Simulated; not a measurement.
**W on the In site (an ordered model of crystalline InGaZnO4 (ordered Ga and Zn layers) host)**

Level of theory: PBE, PAW (plane waves to 420 eV). The supercell holds 189 host sites (3×3×1 repeats of a cell of 21 atoms), with a 2×2×1 Γ-centred k-point sampling for the final energies. Site at the start: the In site. Energies of charged states are corrected for periodic images (point charge plus alignment at distant sites). Dielectric constants: PBE linear response of the host. Host gap at this level: 1.11 eV. Finite-size and sampling errors can reach tenths of an eV here. PBE underestimates the host's gap, which shifts levels and can delocalise carriers. Spin–orbit coupling is left out, which matters for these heavy elements. Each state is the lowest found from its start.

Charges with a result: +3, +2, +1. Others weren't obtained, and one of them could lie lower, also by skipping a charge.

| charge | moment (μB) | point group | largest move off a lattice site (Å) | image correction with alignment (eV) | above the lowest spin state (eV) |
|---|---|---|---|---|---|
| +3 | not spin-polarised | C3v | 0.29 | 0.78 | 0.00 |
| +2* | quenched | C3v | 0.28 | – | 0.00 |
| +1* | not spin-polarised | – | 0.26 | – | 0.00 |
| +1† | fractional | – | 0.30 | 0.16 | 0.08 |

* At this level the carrier isn't localised at the defect: at charge +2 electrons occupy the conduction band; at charge +1 electrons occupy the conduction band. Such a state is shallow or no state of the defect, and this cell gives it no level.

† A state of higher energy that isn't settled.

Point groups are those of the whole cell at tolerances of 0.03 and 0.1 Å ("near" where only the looser one holds); none is given for unsettled states.

Starting moments that weren't kept: charge +2 began with 1 μB and ended with 0.0; charge +1 began with 2 μB and ended with 0.5.

Flagged in the runs: a doubtful potential alignment, a host whose relaxation on this sampling wasn't shown to rest, host ions not shown at rest.

All states together cost about 15 core-hours (a rough figure).
